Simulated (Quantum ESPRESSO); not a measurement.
## A short convergence ladder for MoSi₂ (I4mm, 3 atoms in the cell)

```xyz
3
Lattice="1.5970 -1.5970 3.9054 1.5970 1.5970 3.9054 -1.5970 -1.5970 3.9054" Properties=species:S:1:pos:R:3 pbc="T T T"
Si     0.0000     0.0000     5.2441
Si     0.0000     0.0000     2.6166
Mo     0.0000     0.0000     0.0000
```

Base method: PBE, GBRV 1.5 ultrasoft (PBE) pseudopotentials (plane waves; Quantum ESPRESSO).

Base settings: ecutwfc = 40 Ry; ecutrho = 320 Ry; occupations = smearing; smearing = gaussian; degauss = 0.0073499 Ry; potentials = {Si: si_pbe_v1.uspp.F.UPF, Mo: mo_pbe_v1.uspp.F.UPF}; K_POINTS = automatic 7 7 7 0 0 0; conv_thr = 1e-11 Ry; mixing_beta = 0.7.

The count of work is k-points × plane waves × bands × iterations; it is no time. 

**The k-point mesh**

The second cell is the first with its lattice scaled by 0.98.

Only quantities that move along the ladder and can be compared are tabulated.

| K_POINTS | free energy less the last step's (meV/atom) | energy of the compressed cell less the first (meV/atom) | pressure (GPa) | largest difference of a force vector from the last step's (eV/Å) | count of work / last |
|---|---|---|---|---|---|
| automatic 2 2 2 0 0 0 | 83.00 | 67.03 | 6.05 | 0.226 | 0.0055 |
| automatic 4 4 4 0 0 0 | 10.89 | 58.26 | 4.59 | 0.180 | 0.018 |
| automatic 7 7 7 0 0 0 | -0.69 | 57.45 | 4.28 | 0.019 | 0.055 |
| automatic 21 21 21 0 0 0 | 0.00 | 57.54 | 4.29 | 0.000 | 1.0 |

Coarsest K_POINTS that holds the forces within 0.01 eV/Å: not settled: the last two steps still differ by 0.019 eV/Å, over half the tolerance, so the ladder does not show it.

Coarsest K_POINTS that holds the energy of the compressed cell less the first within 1 meV/atom of the last step, with all finer ones: automatic 4 4 4 0 0 0, at 0.018 of the last step's count of work; the step before is off by 9.5 meV/atom.

Coarsest K_POINTS that holds the pressure within 0.1 GPa of the last step, with all finer ones: automatic 7 7 7 0 0 0, at 0.055 of the last step's count of work; the step before is off by 0.30 GPa.

The energy difference between the two cells stays within 1 meV/atom of the last step's from automatic 4 4 4 0 0 0 on, the total only from automatic 7 7 7 0 0 0 on: much of the error is common to both cells and cancels.

On the base run: the starting cell has typed, rounded lattice constants, without a prior relaxation at this level. Its lattice was rescaled by up to half a per cent. One atom was moved a little off its site on purpose. Spin polarisation is off. In the base run, with a pressure of about 4 GPa the cell is away from its equilibrium volume at this level.
